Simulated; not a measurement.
Structure of amorphous Ti20O42Ru (periodic cell): The frame is taken from the quench, at a set temperature of 300 K (mean kinetic temperature of the stretch 345 K), run with the CHGNet potential and a short-range wall. O atoms were pushed apart under 1.9 Å during the dynamics, to hinder bonds among them. The volume is set by the preparation, not predicted. It is a model cell: composition and starting density were chosen by hand, and all elements were melted together. The stretch lasted under a few ps.

```
CELL_PARAMETERS angstrom
      9.18177     0.00000     0.00000
      0.00000     9.18177     0.00000
      0.00000     0.00000     9.18177
ATOMIC_POSITIONS crystal
  Ti 0.71922 0.32591 0.94703
  Ti 0.49102 0.66307 0.25915
  Ti 0.81614 0.54017 0.17718
  Ti 0.70775 0.13755 0.63169
  Ti 0.55800 0.78968 0.58804
  Ti 0.34541 0.37650 0.09968
  Ti 0.13909 0.16425 0.18373
  Ti 0.67302 0.48201 0.45017
  Ti 0.92097 0.05134 0.93445
  Ti 0.04886 0.72395 0.96294
  Ti 0.98661 0.94991 0.55228
  Ti 0.43952 0.42944 0.72357
  Ti 0.29287 0.92359 0.95580
  Ti 0.08639 0.35287 0.84152
  Ti 0.17417 0.35046 0.47748
  Ti 0.17141 0.69976 0.27612
  Ti 0.35338 0.05510 0.62595
  Ti 0.61384 0.70514 0.92267
  Ti 0.53495 0.07159 0.07697
  Ti 0.17581 0.71164 0.61104
  O  0.48340 0.56947 0.87185
  O  0.52839 0.30329 0.07173
  O  0.98678 0.63529 0.14804
  O  0.87101 0.05838 0.71390
  O  0.62585 0.07490 0.25492
  O  0.53342 0.46993 0.32541
  O  0.65528 0.66318 0.13664
  O  0.14369 0.54609 0.42283
  O  0.68956 0.09178 0.96565
  O  0.90506 0.26733 0.89525
  O  0.35862 0.82667 0.59737
  O  0.75452 0.52382 0.94210
  O  0.27742 0.30324 0.28740
  O  0.38090 0.05356 0.81886
  O  0.20562 0.78634 0.83278
  O  0.89056 0.84007 0.93072
  O  0.02344 0.23622 0.36340
  O  0.14925 0.05608 0.59080
  O  0.04805 0.54018 0.87899
  O  0.63581 0.28204 0.76427
  O  0.84206 0.54499 0.37676
  O  0.33573 0.07043 0.12510
  O  0.06518 0.32878 0.63960
  O  0.61299 0.72512 0.41489
  O  0.36066 0.79371 0.30089
  O  0.48894 0.85671 0.00372
  O  0.16512 0.81226 0.10419
  O  0.57538 0.54963 0.61546
  O  0.55848 0.00220 0.56845
  O  0.09168 0.82409 0.41456
  O  0.93662 0.07314 0.15238
  O  0.27596 0.53951 0.66382
  O  0.78651 0.33081 0.16878
  O  0.30314 0.34859 0.88128
  O  0.32636 0.56381 0.14842
  O  0.36679 0.25571 0.58227
  O  0.82944 0.01248 0.45139
  O  0.12590 0.30893 0.05957
  O  0.73003 0.28069 0.48964
  O  0.99441 0.76720 0.65813
  O  0.66758 0.77823 0.74553
  O  0.11597 0.04460 0.94175
  Ru 0.81083 0.16229 0.30758
```

Level of theory: PBE, scalar-relativistic without spin-orbit coupling (plane waves to 420 eV, PAW). Sampling: the zone centre alone; Fermi-Dirac width 0.01 eV; collinear spin, started from moments on atoms; no Hubbard U, moments started parallel, and no other order was tried (at the end a net moment of 2.0 μB).

Problem. What static pressure (without the ions' kinetic part) does the frame have on this sampling and cutoff?

Solution. -0.17 GPa

Problem. Which atoms bear the largest forces, and how large is the r.m.s. force component?

Solution. Ti8 (2.39 eV/Å along [0.05, -0.14, 0.99]), Ti19 (2.29 eV/Å along [0.46, 0.22, 0.86]), Ti14 (1.94 eV/Å along [0.68, 0.73, 0.07]), O29 (1.90 eV/Å along [0.89, 0.02, -0.45]), O42 (1.90 eV/Å along [-0.99, 0.10, -0.12]), Ti12 (1.83 eV/Å along [-0.89, 0.42, 0.17]), Ti9 (1.83 eV/Å along [-0.53, -0.79, 0.32]), Ti10 (1.80 eV/Å along [-0.84, -0.10, -0.53]). The r.m.s. component is 0.67 eV/Å.
